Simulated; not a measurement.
# 4 layers of ZrS2, started at parallel, no shift (ZrS2 octahedral (1T); facing atoms over hollows or bridges)

Calculation: PBE+D3(BJ) (plane waves to 420 eV, PAW). No spin–orbit coupling; PBE gaps are too small against experiment. Its k-point mesh 9×9×1, Fermi–Dirac width 0.01 eV. A dipole correction is on.

| Quantity | Value |
|---|---|
| gap between facing atomic planes | 2.82, 2.81, 2.82 Å |
| step of the vacuum level across the stack (top less bottom) | 0.00 eV |
| PBE gap over the mesh and listed points off it | 0.92 eV, indirect (lowest direct gap 1.57 eV) |
| valence and conduction edges under the vacuum level of the lower face | 6.32 and 5.40 eV |

```xyz
12
Lattice="3.6489 0.0000 0.0000 -1.8245 3.1601 0.0000 0.0000 0.0000 38.9000" Properties=species:S:1:pos:R:3 pbc="T T T"
S      1.8245     1.0534     9.4042
Zr     0.0000     0.0000    10.8621
S      0.0000     2.1067    12.3167
S      1.8245     1.0534    15.1350
Zr     0.0000     0.0000    16.5887
S      0.0000     2.1067    18.0426
S      1.8245     1.0534    20.8574
Zr     0.0000     0.0000    22.3113
S      0.0000     2.1067    23.7650
S      1.8245     1.0534    26.5833
Zr     0.0000     0.0000    28.0379
S      0.0000     2.1067    29.4958
```
